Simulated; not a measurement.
Consider the following.

End structure of the (111) surface of cubic ZrO2 (a high-symmetry phase, unstable at 0 K and held by its symmetry) in its 1x1 cell (cut with top plane O, bottom plane O), outermost plane spacing 0.74 Å in the ideal cut:

```yaml
crystal:
  lattice:
    - [3.61756, 0.00000, 0.00000]
    - [-1.80878, 3.13290, 0.00000]
    - [0.00000, 0.00000, 29.50000]
  atoms:
    - { symbol: O, position: [0.00000, 0.00000, 0.27452] }
    - { symbol: Zr, position: [0.33333, 0.66667, 0.30136] }
    - { symbol: O, position: [0.66667, 0.33333, 0.32635] }
    - { symbol: O, position: [0.33333, 0.66667, 0.37430] }
    - { symbol: Zr, position: [0.66667, 0.33333, 0.39956] }
    - { symbol: O, position: [0.00000, 0.00000, 0.42458] }
    - { symbol: O, position: [0.66667, 0.33333, 0.47502] }
    - { symbol: Zr, position: [0.00000, 0.00000, 0.50000] }
    - { symbol: O, position: [0.33333, 0.66667, 0.52498] }
    - { symbol: O, position: [0.00000, 0.00000, 0.57542] }
    - { symbol: Zr, position: [0.33333, 0.66667, 0.60044] }
    - { symbol: O, position: [0.66667, 0.33333, 0.62570] }
    - { symbol: O, position: [0.33333, 0.66667, 0.67365] }
    - { symbol: Zr, position: [0.66667, 0.33333, 0.69864] }
    - { symbol: O, position: [0.00000, 0.00000, 0.72548] }
```

Slab: 15 atoms, O10Zr5, 13.3 Å thick at the start; k 5x5x1, smearing 0.025 eV, dipole-corrected; single point; on the structure that PBE left under its start's symmetry; no spin, no spin-orbit, no U.

Problem. What gap of the slab on its k-mesh does HSE06, at the PBE geometry run with an electronic-structure code give?

Solution. 5.12 eV

Problem. Predict the surface energy (mean of both faces) from HSE06, at the PBE geometry.

Solution. 1.04 J/m²

Problem. Predict the highest filled level below the top vacuum level from HSE06, at the PBE geometry.

Solution. 7.91 eV

Problem. What electron affinity (the ionisation potential less the bulk band gap) does HSE06, at the PBE geometry give?

Solution. 2.90 eV
